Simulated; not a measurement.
**Worked example: self-consistent single point of a (001) slab of Be (cut from a parent of space group no. 194; 6 atoms in the cell) in the unnamed code**

Method: PBE (plane waves, PAW; the unnamed code).

The input file:

Unnamed-code input:
```yaml
crystal:
  lattice:
    - [2.27855000, 0.00000000, 0.00000000]
    - [-1.13927500, 1.97328200, 0.00000000]
    - [0.00000000, 0.00000000, 22.90519700]
  atoms:
    - { symbol: Be, position: [0.66666700, 0.33333300, 0.30560700] }
    - { symbol: Be, position: [0.33333300, 0.66666700, 0.38336300] }
    - { symbol: Be, position: [0.66666700, 0.33333300, 0.46112200] }
    - { symbol: Be, position: [0.33333300, 0.66666700, 0.53887800] }
    - { symbol: Be, position: [0.66666700, 0.33333300, 0.61663700] }
    - { symbol: Be, position: [0.33333300, 0.66666700, 0.69439300] }
basis:
  ecutwfc: 30.9 Ry
kpoints:
  mp_grid: { grid: [15, 15, 1] }
hamiltonian:
  xc: pbe
  pseudopotentials: { kind: paw }
scf:
  occupations: { method: fermi_dirac, width: 0.0073 Ry }
output:
  forces: true
  eigenvalues: true
  stress: true
```

Output, abridged:

```
WARN the atoms were moved onto the symmetric positions of the space group found under crystal.symmetry.tolerance 1.0e-5 (fractional …
WARN dft: RAYON_NUM_THREADS=1 ignored (pool sized by the plan → 1); use --threads N
Pseudopotentials: kind: paw
Pseudopotential: Be, paw, valence charge 2
Crystal: 6 atoms, lattice volume = 102.987 Å³
Basis set: ecut = 420.4159175005146 eV, 1997 PW (Γ), exchange–correlation on 32×32×320 points (8 copies of the dense FFT grid, shifted against one another)
Bands: 12, of which v1, the nominal top of the filled ones, is band 6 counted from 1 (5 counted from 0)
Symmetry: 12 space group operations
Space group: P-3m1 (ITA 164), of the structure as read, at distance tolerance 4.7e-5 Å
k-points: 27 of 225
Initial density: superposition of atomic densities (neutral atoms: chi_scale 0, normalization atom), corrected by the library's trained network
Initial wavefunctions: pseudopotential atomic-orbital guess
Eigensolver: davidson
Functional: x = pbe(κ = 0.804, μ = 0.2195149727645171), c = pbe(β = 0.06672455060314922)
SCF iter   1: F=—  HF=-555.584588 eV  |F-HF|=—  |Δ(HF+E_count)|=         —  Δρ=2.02e-3  dr2=1.71e-2  ethr=1.77e-3  ⟨swp⟩=10.3  Hψ=3475  notcnv=0  defer=6
all-band conjugate gradients solve this SCF's bands
preconditioner: auto → LDOS
SCF iter   2: F=—  HF=-555.584538 eV  |F-HF|=—  |Δ(HF+E_count)|=   4.99e-5  Δρ=8.46e-4  dr2=2.24e-3  ethr=1.42e-4  ⟨swp⟩=2.3  Hψ=686  notcnv=0  defer=13
SCF iter   3: F=—  HF=-555.584108 eV  |F-HF|=—  |Δ(HF+E_count)|=   4.29e-4  Δρ=3.41e-4  dr2=4.54e-4  ethr=1.86e-5  ⟨swp⟩=2.3  Hψ=492  notcnv=0  defer=13
SCF iter   4: F=—  HF=-555.584010 eV  |F-HF|=—  |Δ(HF+E_count)|=   9.81e-5  Δρ=1.14e-4  dr2=6.67e-5  ethr=3.78e-6  ⟨swp⟩=2.4  Hψ=473  notcnv=0  defer=13
SCF iter   5: F=—  HF=-555.583936 eV  |F-HF|=—  |Δ(HF+E_count)|=   7.40e-5  Δρ=2.58e-5  dr2=3.72e-6  ethr=5.56e-7  ⟨swp⟩=1.4  Hψ=355  notcnv=0  defer=13
SCF iter   6: F=-555.583936 eV  HF=-555.583936 eV  |F-HF|=3.41e-8  |Δ(HF+E_count)|=   2.62e-8  Δρ=2.91e-6  dr2=1.29e-8  ethr=8.33e-10  ⟨swp⟩=10.1  Hψ=2552  notcnv=0
SCF 1 converged in 6 iterations: F = -555.583936 eV  dr2 = 1.29e-8
SCF converged after 6 iterations
Free energy (F): -555.583936 eV
Harris-Foulkes:  -555.583936 eV  (|F-HF|=3.41e-8)
Internal energy: -555.538225 eV  (E = F + TS)
E sigma→0 (E₀):  -555.561081 eV
Entropy (-TS):   -0.045711 eV (-7.619 meV/atom)
Fermi energy:    0.643226 eV
--- Per-component energies (eV) ---
  E_band       = -41.068905
  E_kinetic    = 120.520804
  E_local      = -3126.727001  (includes V_loc(G=0)·N_el)
  E_nonlocal   = 27.131846
  E_hartree    = 1534.079672
  E_xc         = -116.262160
  E_vxc        = -121.635001  (∫ρ·V_xc dr)
  E_paw        = -357.360154  (= ΣΔE_a)
  E_vpaw       = -8.515115  (= ΣTr[D̂ρ^β])
  E_aug_tail   = -0.000004  (compensation charges beyond the density's cutoff)
  E_ewald      = 1363.078771
  E_smearing   = -0.045711  (= −TS)
  E_closure    = -0.000000  (closes the sum)
  Σ components = -555.583936   (vs F -555.583936, Δ=0.00e0)
--- Forces (eV/Å), atoms counted from 1 ---
  atom   1  Be     0.00000000     0.00000000    -0.16109635
  atom   2  Be    -0.00000000    -0.00000000     0.10188971
  atom   3  Be     0.00000000     0.00000000    -0.00808605
  atom   4  Be     0.00000000    -0.00000000     0.00808605
  atom   5  Be     0.00000000     0.00000000    -0.10188971
  atom   6  Be    -0.00000000    -0.00000000     0.16109635
  max |Σ_I F_I| component: 0.00e0 eV/Å
--- Stress (GPa, compression-positive) ---
       -3.302979       0.000000      -0.000000
        0.000000      -3.302979      -0.000000
       -0.000000      -0.000000       1.407236
  P = ⅓ Tr σ = -1.7329 GPa (-17.329 kbar)
  The stress holds the Pulay correction. Without it, at fixed plane waves, as pw.x and ABINIT print it: P = -1.7527 GPa
--- Band table (eV; the first three rows and the last of 27) ---
  k-point 0: bands = ["-9.9027", "-9.1040", "-8.0193", "-6.5612", "-4.8188", "-2.0780", "-1.6046", "3.7429", "5.1580", "5.9016", "6.4510", "8.1336"]
  k-point 1: bands = ["-9.7760", "-8.9767", "-7.8907", "-6.4299", "-4.6799", "-1.9408", "-1.4484", "3.8147", "5.3016", "6.0549", "6.5930", "8.2581"]
  k-point 2: bands = ["-9.3957", "-8.5949", "-7.5056", "-6.0377", "-4.2668", "-1.5357", "-0.9810", "4.0169", "5.7155", "6.5137", "7.0123", "8.6287"]
  k-point 26: bands = ["-1.0430", "-0.0932", "-0.0305", "-0.0305", "0.1871", "0.1871", "1.2062", "1.4469", "1.4469", "2.9251", "4.9833", "6.9533"]
```

The run converged in 6 iterations.

The starting cell has typed, rounded lattice constants, without a prior relaxation at this level. The slab is cut from that crystal, and its faces are unrelaxed. Its lattice was rescaled by up to half a per cent.
